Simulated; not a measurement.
**Response to strain in HfN**

Consider HfN in the rock salt structure (space group Fm-3m, No. 225; relaxed with 0.1 eV smearing).

```
CELL_PARAMETERS angstrom
      0.00000     2.27415     2.27415
      2.27415     0.00000     2.27415
      2.27415     2.27415     0.00000
ATOMIC_POSITIONS crystal
  N  0.00000 0.00000 0.00000
  Hf 0.50000 0.50000 0.50000
```

Cartesian axes are those of the cell as printed.

Strains are applied to the cell and any free atomic positions relax; under stress the whole cell relaxes.

The values are results of PBE, spin-orbit coupling left out, earlier PAW set, not measurements.

Notes on the quantities. energy relative to the base: free energy F.

```csv
case,energy relative to the base,shortest interatomic distance,space group
base,0 meV/atom,2.274 Å,Fm-3m (No. 225)
isotropic strain +0.90 %,+6.8 meV/atom,2.295 Å,Fm-3m (No. 225)
uniaxial strain ε_yy = −4.11 %,+42 meV/atom,2.181 Å,I4/mmm (No. 139)
tensor shear ε_yz = +3.47 %,+21 meV/atom,2.274 Å,Immm (No. 71)
"uniaxial stress, 5 GPa compression along z",+1.6 meV/atom,2.254 Å,I4/mmm (No. 139)
"uniaxial stress, 3 GPa tension along x",+0.6 meV/atom,2.272 Å,I4/mmm (No. 139)
```

Beyond what the load breaks, stability against distortions was not tested. All final runs are without spin polarisation. An odd electron count without spin: HfN.
